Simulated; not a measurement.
The parent structure is ZnF2 in the rutile structure (space group P4_2/mnm, No. 136).

```
ZnF2
1.0
    4.80114     0.00000     0.00000
    0.00000     4.80114     0.00000
    0.00000     0.00000     3.17490
Zn F
2 4
Cartesian
  0.00000   0.00000   0.00000
  2.40057   2.40057   1.58745
  1.46146   1.46146   0.00000
  3.86203   0.93911   1.58745
  0.93911   3.86203   1.58745
  3.33968   3.33968   0.00000
```

Cartesian axes are those of the cell as printed.

The values are results of PBE/PAW, scalar-relativistic without spin-orbit coupling, not measurements.

The change: the cell is stretched by 1.20 % along x with no lateral relaxation; the atoms relax in the strained cell.

### Question
Predict the stress tensor and what it implies for the stiffness.

### Answer
Stress of the strained cell less that of the base (GPa, compression positive):
```
  -1.29    0.00    0.00
   0.00   -0.89    0.00
   0.00    0.00   -0.95
```

Then −Δσ_ii/ε with ε = 0.0120 gives relaxed-ion elastic constants: C11 ≈ 107 GPa, C12 ≈ 74 GPa and C13 ≈ 79 GPa.

No phonon test of stability was made.
